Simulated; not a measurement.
One hop of Sn vacancy in SnPd3 (Pm-3m), neutral cell

Consider Sn vacancy in SnPd3 (Pm-3m), neutral cell. The numbers are results of PBE, PAW (plane waves to 420 eV), not measurements.

Cell of 32 host sites held at the relaxed PBE lattice; a 2×2×2 k-point mesh shifted by half a step; Fermi-Dirac width 0.10 eV, spin-restricted; finite-size errors left in. Static, classical nuclei. Forms of the defect that were not tried may lie lower.

Barriers: single points on a 4×4×4 k-point mesh shifted by half a step at the bands' geometries (they differ from the bands' own by up to 0.17 eV, and are uncertain by about as much).

```csv
Route,Start site over the lowest site run (eV),Hop (Å),Forward barrier (eV),Backward barrier (eV),Neighbours at the start,Neighbours at the saddle,Saddle order,"Forward, on the band's own sampling (eV)"
"Pd moves across to the other sublattice, leaving an antisite beside a new vacancy",0.00,2.79,0.76,0.75,"4 Pd at 2.85, 4 Pd at 2.86; 3 Sn at 2.86 Å","4 Pd at 2.70, Pd at 2.91, Pd at 2.92; 2 Sn at 3.23 Å","not checked, on a symmetry element",0.70
```

Paths come from nudged elastic bands with a climbing image.  A band can be held on a symmetry element, so unchecked saddle points there may be too high.

The whole set of runs took very roughly 1.7 core-hours.
